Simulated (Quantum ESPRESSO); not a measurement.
Output of a Quantum ESPRESSO run (abridged):

```
     file In.pbe-dn-rrkjus_psl.0.2.2.UPF: wavefunction(s)  5S renormalized
     Message from routine setup:
     using ibrav=0 with symmetry is DISCOURAGED, use correct ibrav instead
     G-vector sticks info
     --------------------
     sticks:   dense  smooth     PW     G-vecs:    dense   smooth      PW
     Sum        1921     955    295                55849    19795    3287

     bravais-lattice index     =            0
     lattice parameter (alat)  =       7.9737  a.u.
     unit-cell volume          =     358.4782 (a.u.)^3
     number of atoms/cell      =            2
     number of atomic types    =            2
     number of electrons       =        18.00
     number of Kohn-Sham states=           13
     kinetic-energy cutoff     =      55.0000  Ry
     charge density cutoff     =     440.0000  Ry
     scf convergence threshold =      1.0E-10
     mixing beta               =       0.7000
     number of iterations used =            8  plain     mixing
     Exchange-correlation= PBE
                           (   1   4   3   4   0   0   0)

     crystal axes: (cart. coord. in units of alat)
               a(1) = (   0.000000   0.707107   0.707107 )
               a(2) = (   0.707107   0.000000   0.707107 )
               a(3) = (   0.707107   0.707107   0.000000 )

     reciprocal axes: (cart. coord. in units 2 pi/alat)
               b(1) = ( -0.707107  0.707107  0.707107 )
               b(2) = (  0.707107 -0.707107  0.707107 )
               b(3) = (  0.707107  0.707107 -0.707107 )

     ./In.pbe-dn-rrkjus_psl.0.2.2.UPF
     Pseudo is Ultrasoft + core correction, Zval = 13.0
     Using radial grid of 1241 points,  6 beta functions with:
     Q(r) pseudized with 0 coefficients

     ./As.pbe-n-rrkjus_psl.0.2.UPF
     Pseudo is Ultrasoft + core correction, Zval =  5.0
     Using radial grid of 1209 points,  4 beta functions with:
     Q(r) pseudized with 0 coefficients

     atomic species   valence    mass     pseudopotential
     In               13.00   114.81800     In( 1.00)
     As                5.00    74.92160     As( 1.00)

     24 Sym. Ops. (no inversion) found

   Cartesian axes

     site n.     atom                  positions (alat units)
         1        In     tau(   1) = (   1.0606602   1.0606602   1.0606602  )
         2        As     tau(   2) = (   0.0000000   0.0000000   0.0000000  )

     number of k points=    47  Fermi-Dirac smearing, width (Ry)=  0.0100
                       cart. coord. in units 2pi/alat
        k(    1) = (   0.0000000   0.0000000   0.0000000), wk =   0.0020000
        k(    2) = (   0.0707107   0.0707107  -0.0707107), wk =   0.0160000
        k(    3) = (   0.1414214   0.1414214  -0.1414214), wk =   0.0160000
   [... 44 lines left out ...]

     Dense  grid:    55849 G-vectors     FFT dimensions: (  54,  54,  54)

     Smooth grid:    19795 G-vectors     FFT dimensions: (  40,  40,  40)

     Initial potential from superposition of free atoms

     starting charge      17.9960, renormalised to      18.0000

     Self-consistent Calculation

     iteration #  1     ecut=    55.00 Ry     beta= 0.70
     Davidson diagonalization with overlap
     ethr =  1.00E-02,  avg # of iterations =  4.6

     Threshold (ethr) on eigenvalues was too large:
     Diagonalizing with lowered threshold

     Davidson diagonalization with overlap
     ethr =  3.89E-04,  avg # of iterations =  3.1

     total energy              =    -163.04487786 Ry
     estimated scf accuracy    <       0.07406849 Ry

     iteration #  2     ecut=    55.00 Ry     beta= 0.70
     Davidson diagonalization with overlap
     ethr =  4.11E-04,  avg # of iterations =  2.0

     total energy              =    -163.06382776 Ry
     estimated scf accuracy    <       0.01815986 Ry

     iteration #  3     ecut=    55.00 Ry     beta= 0.70
     Davidson diagonalization with overlap
     ethr =  1.01E-04,  avg # of iterations =  2.0

     total energy              =    -163.06814502 Ry
     estimated scf accuracy    <       0.00040504 Ry

   [... 3 blocks of this kind left out ...]

     iteration #  7     ecut=    55.00 Ry     beta= 0.70
     Davidson diagonalization with overlap
     ethr =  7.70E-10,  avg # of iterations =  2.3

     total energy              =    -163.06834297 Ry
     estimated scf accuracy    <          1.2E-09 Ry

     iteration #  8     ecut=    55.00 Ry     beta= 0.70
     Davidson diagonalization with overlap
     ethr =  6.66E-12,  avg # of iterations =  6.0

     End of self-consistent calculation

          k = 0.0000 0.0000 0.0000 (  2445 PWs)   bands (ev):

    -7.4683  -7.4683  -7.4683  -7.3260  -7.3260  -5.0965   7.0310   7.0310
     7.0310   7.0480  10.9533  10.9533  10.9533

          k = 0.0707 0.0707-0.0707 (  2481 PWs)   bands (ev):

    -7.4838  -7.4639  -7.4639  -7.3260  -7.3260  -4.9849   5.5586   6.8934
     6.8934   8.1187  11.0464  11.1545  11.1545

   [... 45 blocks of this kind left out ...]

     the Fermi energy is     7.3934 ev

!    total energy              =    -163.06834298 Ry
     estimated scf accuracy    <          2.6E-11 Ry
     smearing contrib. (-TS)   =      -0.00012783 Ry
     internal energy E=F+TS    =    -163.06821515 Ry

     The total energy is F=E-TS. E is the sum of the following terms:
     one-electron contribution =     -62.02593790 Ry
     hartree contribution      =      44.02854610 Ry
     xc contribution           =     -56.94817386 Ry
     ewald contribution        =     -88.12264949 Ry

     convergence has been achieved in   8 iterations

     Forces acting on atoms (cartesian axes, Ry/au):

     atom    1 type  1   force =     0.00000000    0.00000000    0.00000000
     atom    2 type  2   force =    -0.00000000   -0.00000000   -0.00000000

     Total force =     0.000000     Total SCF correction =     0.000000

          total   stress  (Ry/bohr**3)                   (kbar)     P=       69.48
   0.00047228  -0.00000000   0.00000000           69.48       -0.00        0.00
  -0.00000000   0.00047228  -0.00000000           -0.00       69.48       -0.00
  -0.00000000   0.00000000   0.00047228           -0.00        0.00       69.48

   JOB DONE.
```

Problem. Reconstruct the input of this run.

Solution. Other spellings and defaults could give the same log, and not every line can be read from it. The input that was run (DFT, PBE, plane waves, SSSP 1.1.2 efficiency (PBE) pseudopotentials):

```fortran
&control
    calculation = 'scf'
    prefix = 'pwscf'
    outdir = './out'
    pseudo_dir = './'
    tprnfor = .true.
    tstress = .true.
/
&system
    ibrav = 0
    celldm(1) = 7.97368852
    nat = 2
    ntyp = 2
    ecutwfc = 55
    ecutrho = 440
    occupations = 'smearing'
    smearing = 'fd'
    degauss = 0.0099958
/
&electrons
    conv_thr = 1.0d-10
/
ATOMIC_SPECIES
In   114.8180  In.pbe-dn-rrkjus_psl.0.2.2.UPF
As    74.9216  As.pbe-n-rrkjus_psl.0.2.UPF
CELL_PARAMETERS alat
   0.00000000     0.70710678     0.70710678
   0.70710678     0.00000000     0.70710678
   0.70710678     0.70710678     0.00000000
ATOMIC_POSITIONS alat
In    1.06066017    1.06066017    1.06066017
As    0.00000000    0.00000000    0.00000000
K_POINTS automatic
10 10 10  0 0 0
```

The starting cell comes from a database of computed structures (which also holds hypothetical and non-ambient phases and stackings), without a prior relaxation at this level. Its lattice was rescaled by a random factor within 2.5 % of one. With a pressure of about 7 GPa the cell is away from its equilibrium volume at this level. The run gives no clean gap (levels at the Fermi energy touch, overlap or are partly filled at this smearing), which alone does not show that the compound is a metal.
